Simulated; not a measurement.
Consider the reaction energy. Reaction: 1/16 Ti (hcp) + 1/16 Ca (fcc) + 3/8 Al (fcc) + 1/4 N2 (gas) → 1/16 CaTi(Al3N4)2 (P1). The sign is products less reactants.

CaTi(Al3N4)2 (P1), 32 atoms in the cell, the relaxed perfect crystal repeated, atoms not moved again; this is a structure built by hand that this text hasn't matched to a measured one; spin state with PBE: run without spin, k-point mesh 4×4×2 on the run's own vectors.

Ti (hcp, P6₃/mmc), 2 atoms in the cell; spin state with PBE: run without spin, k-point mesh 24×24×14 on the run's own vectors. Conventional cell: a = b = 2.9396 Å, c = 4.6537 Å, α = β = 90.00°, γ = 120.00°.

Ca (fcc, Fm-3m), 1 atom in the cell, k-point mesh 18×18×18 on the run's own vectors. Conventional cell: a = 5.526 Å, b = 5.526 Å, c = 5.526 Å, α = 90.00°, β = 90.00°, γ = 90.00°.

Al (fcc, Fm-3m), 1 atom in the cell, k-point mesh 26×26×26 on the run's own vectors. Conventional cell: a = 4.041 Å, b = 4.041 Å, c = 4.041 Å, α = 90.00°, β = 90.00°, γ = 90.00°.

An isolated N2 molecule (singlet) in a box of 11 × 11 × 13 Å.

Plane-wave PAW calculations with the program, its PAW set soft_1, cutoff 420 eV. The structures are at rest with PBE; other levels are single points on them. HSE06 runs on coarser k-point meshes, mended by the PBE difference between the two meshes. Some cells are metallic or hold partly filled levels, where a hybrid on a coarse mesh is less sure. Neutral cells; Fermi-Dirac smearing of at most 0.10 eV in the solids, energies taken to zero width. The lattices are those relaxed with PBE, so at other levels the solids can be strained, which adds to the spread. A dispersion term (D3(BJ), or D4 for r2SCAN) was computed beside these levels and is taken off wherever the name lacks it. Space groups of crystals are read within 0.01 Å. Nuclei at rest; no vibrational terms. The structures are the rest points that the relaxations reached, not proven lowest.

Problem. Estimate the value that PBE returns for this input.

Solution. -1.22 eV, for 1/16 Ti (hcp) + 1/16 Ca (fcc) + 3/8 Al (fcc) + 1/4 N2 (gas) → 1/16 CaTi(Al3N4)2 (P1).

Problem. List the value at the remaining levels and say how far they part.

Solution. 
```csv
Functional,value (eV),less PBE
HSE06,-1.34,-0.12
```

The levels shown span 0.12 eV, from HSE06 (-1.34) to PBE (-1.22).
